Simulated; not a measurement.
The slab is beta-cristobalite SiO2(111) with single silanols, 2x2 cell, lowest Si atoms H-capped and held; cell 10.3 x 10.3 Å at 60°; in-plane lattice constant set by hand; about 7 Å thick over the host's atoms, 24 atoms held. These are PBE-D3(BJ) (plane waves to 420 eV, PAW) values and carry that method's errors. k mesh 1 x 1 x 1. The slab states were run without spin polarisation. No spin-orbit coupling. No Hubbard U. Results hold for this slab, coverage and mesh. All energies are electronic energies at 0 K, without vibrations. Each state was relaxed from one prepared geometry.

End state of this step: SiH4 reduces the fragment of WF6: H goes to W and F to Si. Atoms near the product:

```
atom     x (Å)   y (Å)   z (Å)
------  ------  ------  ------
Si(0)   10.381   0.003   7.543
Si(4)    7.862  -4.748   7.663
Si(5)   10.414  -3.125   6.761
Si(8)    5.410  -0.259   7.675
O(16)   10.589  -1.596   7.360
O(27)    9.035  -3.672   7.389
O(29)   11.662  -4.036   7.320
O(34)    6.763   0.671   7.473
O(35)    5.722  -1.760   7.106
O(48)    9.627   0.581   8.944
O(52)    7.693  -4.779   9.285
H(53)    6.869  -5.199   9.601
O(54)    5.043  -0.262   9.258
H(55)    5.771  -0.087   9.876
W(a0)    8.948   1.953  10.018
F(a2)    9.444  -1.378  11.546
F(a3)    8.511   2.848  11.595
F(a5)    7.586   0.765  10.502
F(a6)   10.405   3.062   9.396
Si(e0)   8.789  -2.633  10.738
H(e1)   10.276   1.620  11.033
H(e2)    9.937  -3.418  10.216
H(e3)    7.960  -3.386  11.715
H(e4)    7.976  -2.022   9.651
```

Problem. What energy does it take to move SiH3F into the gas, one a cell, with the surface relaxed behind it, and what are its closest contacts before it leaves?

Solution. 0.38 eV. Its closest contacts to the rest of the cell: H(e2)...O(52) 2.79 Å, H(e4)...O(52) 2.80 Å, H(e3)...O(52) 2.81 Å, Si(e0)...O(52) 2.81 Å. The silanol oxygen O(52) faces the silicon from the side opposite its Si-F bond, so the three H...O distances are nearly equal.

The cristobalite slab is an idealised model of a hydroxylated silica surface, not a relaxed bulk phase.
